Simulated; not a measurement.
Consider a 32-atom cell of Cd(S,Se) started in the wurtzite structure, site fractions S 0.625, Se 0.375, short-range order -0.24 in the first shell of the mixed sites (0 is random, a negative value favours unlike neighbours), space group Cm at the end. Its start:

```
CELL_PARAMETERS angstrom
      8.55285    -0.00026     0.00014
     -4.27665     7.40738     0.00000
      0.00022     0.00013    13.94864
ATOMIC_POSITIONS crystal
  Cd 0.15501 0.32754 0.00476
  Cd 0.15501 0.32746 0.50476
  Cd 0.15501 0.82746 0.00476
  Cd 0.15501 0.82754 0.50476
  Cd 0.67780 0.33890 0.00282
  Cd 0.67812 0.33906 0.49636
  Cd 0.67812 0.83906 0.99636
  Cd 0.67780 0.83890 0.50282
  Cd 0.33426 0.16713 0.24388
  Cd 0.32286 0.16143 0.74593
  Cd 0.32286 0.66143 0.24593
  Cd 0.33426 0.66713 0.74388
  Cd 0.83819 0.17762 0.25243
  Cd 0.83819 0.16058 0.75243
  Cd 0.83819 0.66058 0.25243
  Cd 0.83819 0.67762 0.75243
  S  0.16529 0.33135 0.18836
  S  0.16529 0.33394 0.68836
  S  0.16529 0.83394 0.18836
  S  0.16529 0.83135 0.68836
  S  0.66750 0.33375 0.18756
  Se 0.66935 0.33468 0.68823
  Se 0.66935 0.83468 0.18823
  S  0.66750 0.83375 0.68756
  Se 0.33297 0.16649 0.43621
  Se 0.33476 0.16738 0.93819
  Se 0.33476 0.66738 0.43819
  Se 0.33297 0.66649 0.93621
  S  0.83270 0.16503 0.43687
  S  0.83270 0.16767 0.93687
  S  0.83270 0.66767 0.43687
  S  0.83270 0.66503 0.93687
```

The mixing enthalpy is taken against the end members in the wurtzite type, relaxed in the same cell and mesh.

Computed with PBE (plane waves to 420 eV, PAW). Scalar-relativistic, without spin–orbit coupling; PBE gaps are too small against experiment. Its k-point mesh 4×4×2, Fermi–Dirac width 0.01 eV.

```csv
end member,weight,volume per atom (Å³),PBE gap (eV)
CdS,0.625,25.98,1.12
CdSe,0.375,29.76,0.54
```

Task: Predict the alloy's volume, bond lengths, mixing enthalpy and gap.

Result: volume per atom: 27.38 Å³
Cd–S bonds: 2.577 Å on average, from 2.562 to 2.596 (40)
Cd–Se bonds: 2.668 Å on average, from 2.658 to 2.681 (24)
mixing enthalpy per site of the mixed sublattice: 10 meV
departure of the mean lattice parameter from Vegard's line: under 0.15 %, inside the noise of the relaxations
PBE gap over the mesh and listed points off it: 0.83 eV
gap bowing from this cell (PBE): 0.3 eV
